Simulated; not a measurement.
Reference: Mg₂Si (Fm-3m), r2SCAN with spin-orbit coupling, rigid bands (plane waves, PAW); axes and stresses refer to this cell.

```
CELL_PARAMETERS angstrom
      0.00000     3.16898     3.16898
      3.16898     0.00000     3.16898
      3.16898     3.16898     0.00000
ATOMIC_POSITIONS crystal
  Mg 0.25000 0.25000 0.25000
  Mg 0.75000 0.75000 0.75000
  Si 0.00000 0.00000 0.00000
```

The electron conductivity mass is 0.29 mₑ. The band gap comes out as 0.44 eV and the Seebeck coefficient, n-type 1e19 cm⁻³ comes out as -239 μV/K.

Task: After one change the values are electron conductivity mass 0.27 mₑ; band gap 0.35 eV; Seebeck coefficient, n-type 1e19 cm⁻³ -231 μV/K. Name the change that produced these shifts.
(A) hydrostatic pressure 2 GPa
(B) hydrostatic pressure 5 GPa
(C) hydrostatic pressure -2 GPa

Result: B, hydrostatic pressure 5 GPa

Masses are for dilute carriers at 300 K, harmonic means over directions unless an axis is named. Seebeck coefficients are for the stated density at 300 K, with one relaxation time for all states and whether or not that doping can be reached. Stresses and pressures are the targets of the relaxation.  The structure type is held under load, also where the real crystal would transform.
